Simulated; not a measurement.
Given:

```yaml
crystal:
  lattice:
    - [4.55469, 0.00000, 0.00000]
    - [0.00000, 4.55469, 0.00000]
    - [2.27735, -2.27735, 3.20384]
  atoms:
    - { symbol: Sn, position: [0.00000, 0.00000, 0.00000] }
    - { symbol: Te, position: [0.50000, 0.50000, 0.00000] }
```

No spin polarisation.

Level of theory: PBE (PAW, no spin-orbit coupling). k-mesh 13×13×13 (Γ-centred); smearing 0.05 eV (Fermi–Dirac).

Task: Predict the gap character and space group.

Result: Gap character: direct at N
Space group: I4/mmm (No. 139)

With Te present, leaving out spin-orbit coupling can change the band edges. The cells carry an imposed strain or load. Stability against distortions was not tested. The cell was made from SnTe in the rock salt structure (space group Fm-3m, No. 225) by this change: biaxial strain +0.50 %, plane normal [001], relaxed out of plane. The zero or small gap of SnTe can change with the level of theory.
